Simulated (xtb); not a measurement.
xtb 6.7.1, GFN2-xTB: Co(fmdH)2(NH3)2 ([NH3]->[Co]12(<-[NH3])([NH]C=[NH]->1)[NH]C=[NH]->2), charge 0, multiplicity 4, 21 atoms. The geometry is a generated start, not checked to be a minimum at this level.

```json
{
  "run_flags": "--grad",
  "method": "GFN2-xTB",
  "--acc": "1 (default)",
  "--etemp (K)": "300 (default)",
  "basis_functions": "54",
  "valence_electrons": "59"
}
```

```xyz
21

Co     0.0342    -0.0180    -0.0352
C     -1.9649     1.1655    -0.8879
N     -0.7656     1.4427    -1.3332
N     -2.0942     0.0559    -0.2132
H     -2.8285     1.8183    -1.1052
H     -0.6824     2.3258    -1.8232
H     -3.0102    -0.1189     0.1835
C      0.2474    -0.3125     2.4168
N      0.1902     0.8814     1.8904
N      0.4716    -1.3045     1.5924
H      0.1457    -0.4736     3.5038
H     -0.0568     1.6355     2.5208
H      0.4916    -2.2217     2.0206
N      2.2152     0.5115    -0.3806
H      2.7396     0.0025     0.3200
H      2.2474     1.4983    -0.1547
H      2.6321     0.3655    -1.2910
N      0.0448    -1.6317    -1.6301
H     -0.5393    -2.3584    -1.2342
H      0.9188    -2.0389    -1.9372
H     -0.4368    -1.2249    -2.4222
```

Charge 0 and multiplicity 4 are set for this test and not shown to be the ground state. GFN-xTB has no spin term: --uhf 3 sets the occupations alone.

One run each on 1 thread. Values of broydamp tried: 0.02, 0.05, 0.1, 0.2, 0.4 (default), 0.6, 0.8, 1.

### Question
Predict the course of the SCC iterations along this series.

### Answer
Fewest SCC iterations: 0.2 with 14. The count rises to 33 at 0.02. All converge to one solution.

| broydamp | SCC iterations | end |
|---|---|---|
| 0.02 | 33 | same solution |
| 0.05 | 23 | same solution |
| 0.1 | 17 | same solution |
| 0.2 | 14 | same solution |
| 0.4 (default) | 16 | same solution |
| 0.6 | 18 | same solution |
| 0.8 | 23 | same solution |
| 1 | 22 | same solution |
